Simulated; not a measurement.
Starting structure for the (001) surface of monoclinic HfO2 in its 1x1 cell (cut with top plane Hf, bottom plane Hf), outermost plane spacing 0.30 Å in the ideal cut.

```
CELL_PARAMETERS angstrom
      5.16152     0.00000     0.00000
      0.00000     5.21201     0.00000
      0.00000     0.00000    23.50000
ATOMIC_POSITIONS crystal
  Hf 0.67351 0.54288 0.34094
  O  0.00645 0.32857 0.35372
  O  0.36624 0.75720 0.38249
  O  0.45972 0.24280 0.39297
  O  0.81951 0.67143 0.42175
  Hf 0.15245 0.45712 0.43452
  Hf 0.58649 0.95712 0.45321
  O  0.91943 0.17143 0.46598
  O  0.27922 0.74280 0.49476
  O  0.37270 0.25720 0.50524
  O  0.73249 0.82857 0.53402
  Hf 0.06543 0.04288 0.54679
  Hf 0.49947 0.54288 0.56548
  O  0.83241 0.32857 0.57825
  O  0.19221 0.75720 0.60703
  O  0.28568 0.24280 0.61751
  O  0.64547 0.67143 0.64628
  Hf 0.97841 0.45712 0.65906
```

Method: PBE (plane waves to 420 eV, PAW).

Model: 18-atom slab, Hf6O12, 7.5 Å thick at the start (thin: gaps and levels are the slab's own), 5x5x1 mesh, Fermi-Dirac 0.025 eV, dipole correction, all atoms relaxed; symmetry of the start imposed; no spin, no spin-orbit, no U.

Problem. Which atoms move most when this structure relaxes, how far, and what energy is gained?

Solution. the energy falls by 4.77 eV; O ended outermost. Moves over a fifth of the largest (Å, atoms counted from 1):

```csv
atom,Δx,Δy,Δz
Hf1,0.00,-0.11,0.40
Hf18,0.00,0.11,-0.40
O2,0.09,0.35,-0.16
O17,-0.09,-0.35,0.16
O3,0.12,0.00,0.14
O16,-0.12,0.00,-0.14
O4,0.17,0.01,0.03
O15,-0.17,-0.01,-0.03
O5,0.07,0.01,0.12
O14,-0.07,-0.01,-0.12
Hf6,0.08,0.00,-0.08
Hf13,-0.08,0.00,0.08
O8,0.05,-0.04,-0.08
O11,-0.05,0.04,0.08
```

Path of the relaxation:

| step | E − E_final (eV) | largest force component (eV/Å) |
|---|---|---|
| 1 | 4.773 | 7.673 |
| 2 | 1.229 | 3.417 |
| 4 | 0.060 | 0.337 |
| 5 | 0.058 | 0.401 |
| 6 | 0.005 | 0.088 |
| 7 | 0.001 | 0.051 |
| 9 | 0.000 | 0.007 |
| 10 | 0.000 | 0.007 |
